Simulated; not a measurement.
VPbO3, response to strain

Consider VPbO$_{3}$ in the cubic perovskite structure (space group Pm-3m, No. 221; a = 3.845 Å; a cell from a computed database, its experimental status unchecked). Axes: x, y, z lie along the cube axes.

Strains are applied to the cell and any free atomic positions relax.

All numbers come from PBEsol, PAW, 420 eV (no spin-orbit coupling).

Notes on the quantities. energy relative to the base: free energy F.

| variant | pressure | energy relative to the base | volume per atom | space group |
|---|---|---|---|---|
| base | 0.0 GPa | 0 meV/atom | 11.37 Å³ | Pm-3m (No. 221) |
| isotropic strain −2.51 % | ___ | ___ | 10.53 Å³ | Pm-3m (No. 221) |
| isotropic strain +4.57 % | -20.2 GPa | +116 meV/atom | 13.00 Å³ | Pm-3m (No. 221) |
| uniaxial strain ε_zz = −1.42 % | 3.1 GPa | +2.4 meV/atom | 11.21 Å³ | P4/mmm (No. 123) |
| tensor shear ε_xy = −2.59 % | 0.2 GPa | +9.8 meV/atom | 11.36 Å³ | Cmmm (No. 65) |

Problem. Some entries are withheld; estimate them.

Solution. 
- isotropic strain −2.51 %, pressure: 18.5 GPa
- isotropic strain −2.51 %, energy relative to the base: +45 meV/atom

Without a gap, meshes like the base's 12×12×12 leave anisotropic stresses uncertain by several tenths of a GPa, and small strain energies with them. No phonon test of stability was made. Starting moments died away, wholly or in part, for the base; another magnetic solution may exist. No Hubbard U is applied, and correlation can decide whether such a compound is a metal. The final runs are not spin-polarised. An odd electron count without spin: VPbO3. Many cubic perovskites are stable only at high temperature; tilts and polar distortions were not tested.
